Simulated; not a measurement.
Consider La$_{3}$Ni$_{2}$O$_{7}$ (space group I4/mmm, No. 139; a = 3.8430 Å, c = 20.3309 Å; non-magnetic; the untilted bilayer Ruddlesden–Popper structure, known for this compound under high pressure and relaxed here at zero pressure; the ambient phase is orthorhombic, with tilted octahedra).

(Cell as relaxed with PBE.)

Levels (PAW): PBE (420 eV, spin-orbit coupling left out); PBEsol (420 eV, spin-orbit coupling left out).

Each level relaxes its own structure.

| quantity | PBE | PBEsol |
|---|---|---|
| volume per atom | 12.51 Å³ | 11.99 Å³ |
| lattice parameter a | 3.843 Å | 3.792 Å |
| lattice parameter c | 20.331 Å | 20.015 Å |
| band gap | zero | zero |

PBE's volume per atom lies 0.52 Å³ above PBEsol's (4.4 %); PBE's lattice parameter a lies 0.051 Å above PBEsol's (1.4 %); PBE's lattice parameter c lies 0.316 Å above PBEsol's (1.6 %); the two agree on the band gap. Neither level is exact; PBEsol is the comparison here, not a measurement.

Stability against distortions was not tested. Starting moments died away, wholly or in part, for the base; another magnetic solution may exist. No Hubbard U is applied and the magnetic state is the run's own (La3Ni2O7 non-magnetic); magnetic orders that need larger cells were not tried and can change the gap. All final runs are without spin polarisation. An odd electron count without spin: La3Ni2O7.
